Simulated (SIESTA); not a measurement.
# Convergence test for MnCl₂ (R-3m, 3 atoms in the cell)

```yaml
crystal:
  lattice:
    - [1.84300, 1.06406, 5.82333]
    - [-1.84300, 1.06406, 5.82333]
    - [0.00000, -2.12811, 5.82333]
  atoms:
    - { symbol: Mn, position: [0.00000, 0.00000, 0.00000], spin: 4.0 }
    - { symbol: Cl, position: [0.25000, 0.25000, 0.25000] }
    - { symbol: Cl, position: [0.75000, 0.75000, 0.75000] }
```
(The spins are starting values, not results.)

Computed with LDA PW92, numerical atomic orbitals DZP, PseudoDojo LDA standard norm-conserving potentials (rewritten from UPF to PSML) run with SIESTA.

The starting cell comes from a database of published, mostly measured structures (it also holds non-ambient and calculated ones), without a prior relaxation at this level. With one magnetic atom in the cell only a parallel order is possible. Values carry the incompleteness of an atom-centred basis. In the base run, with a pressure of about -9 GPa the cell is away from its equilibrium volume at this level.

Held fixed: XC.functional = LDA; XC.authors = PW92; potentials = PseudoDojo LDA standard; PAO.BasisSize = DZP; PAO.EnergyShift = 0.01 Ry; MeshCutoff = 300 Ry; OccupationFunction = MP; OccupationMPOrder = 0; ElectronicTemperature = 0.136 eV; Spin = polarized; DM.InitSpin = [1 +4.00, 2 +0.00, 3 +0.00]; MaxSCFIterations = 150; SCF.Mixer.Method = Pulay; SCF.Mixer.Weight = 0.1; SCF.Mixer.History = 8; SCF.DM.Tolerance = 1.0E-05.

ΔF is the free energy per atom less that of the last row (21 21 21).

The series runs over kgrid.MonkhorstPack = 1 1 1; 2 2 2; 3 3 3; 4 4 4; 5 5 5; 6 6 6; 7 7 7; 9 9 9; 10 10 10; 12 12 12; 14 14 14; 17 17 17; 21 21 21.

From which setting on does the largest force stay within 0.005 eV/Å of the last one?

From kgrid.MonkhorstPack = 3 3 3 on; the one before it is off by 0.12 eV/Å. The value it settles on is 0.791 eV/Å at this level of theory and with the other settings as held.

| kgrid.MonkhorstPack | ΔF (meV/atom) | pressure (GPa) | largest force (eV/Å) | gap on the mesh (eV) | size of the net moment (μB/atom) | k-points | iterations |
|---|---|---|---|---|---|---|---|
| 1 1 1 | 2120.3 | 11.42 | 1.313 | – | 1.67 | 1 | 14 |
| 2 2 2 | 158.1 | -6.39 | 0.909 | 1.727 | 1.67 | 8 | 13 |
| 3 3 3 | 13.5 | -8.50 | 0.794 | 1.897 | 1.67 | 14 | 13 |
| 4 4 4 | 2.0 | -8.70 | 0.790 | 1.782 | 1.67 | 44 | 13 |
| 5 5 5 | 0.31 | -8.75 | 0.791 | 1.850 | 1.67 | 63 | 13 |
| 6 6 6 | 0.06 | -8.76 | 0.791 | 1.783 | 1.67 | 132 | 13 |
| 7 7 7 | 0.01 | -8.76 | 0.791 | 1.819 | 1.67 | 172 | 13 |
| 9 9 9 | 0.00 | -8.76 | 0.791 | 1.805 | 1.67 | 365 | 13 |
| 10 10 10 | 0.00 | -8.76 | 0.791 | 1.783 | 1.67 | 560 | 13 |
| 12 12 12 | 0.00 | -8.76 | 0.791 | 1.783 | 1.67 | 948 | 13 |
| 14 14 14 | 0.00 | -8.76 | 0.791 | 1.783 | 1.67 | 1484 | 13 |
| 17 17 17 | 0.00 | -8.76 | 0.791 | 1.790 | 1.67 | 2457 | 13 |
| 21 21 21 | 0.00 | -8.76 | 0.791 | 1.787 | 1.67 | 4631 | 13 |

The gap is read on the k-point mesh of the run and can differ from the gap over the whole zone at this level.
